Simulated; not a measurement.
**SrHfO3: element substitutions**

Consider SrHfO₃ in the cubic perovskite structure (space group Pm-3m, No. 221; a = 4.1063 Å).

Each row replaces one element on all its sites; cell and atoms are relaxed.

Calculations: PBEsol, without spin-orbit coupling, earlier PAW set.

| change | band gap | volume per atom |
|---|---|---|
| base | 3.72 eV | 13.85 Å³ |
| O → C | zero | 15.84 Å³ |
| O → N | zero | [?] |
| Sr → Mg | [?] | 13.27 Å³ |

Q: What belongs in the blanks?

A: 
- O → N, volume per atom: 14.88 Å³
- Sr → Mg, band gap: 0.83 eV

The magnetic state is the one reached from the starting moments; the real material's order can differ, and small cells can't hold many antiferromagnetic ones. Spin-orbit coupling, missing from the scalar runs, can matter with Hf. Stability against distortions was not tested. As relaxed here, SrHfC3, SrHfN3 and HfMgO3 are hypothetical phases, not in the database extracts checked. Spin-polarised in the final run: SrHfN3; the other runs are not. Many cubic perovskites are stable only at high temperature; tilts and polar distortions were not tested. SrHfC3 has a high density of states at the Fermi level and may be magnetic at this level.
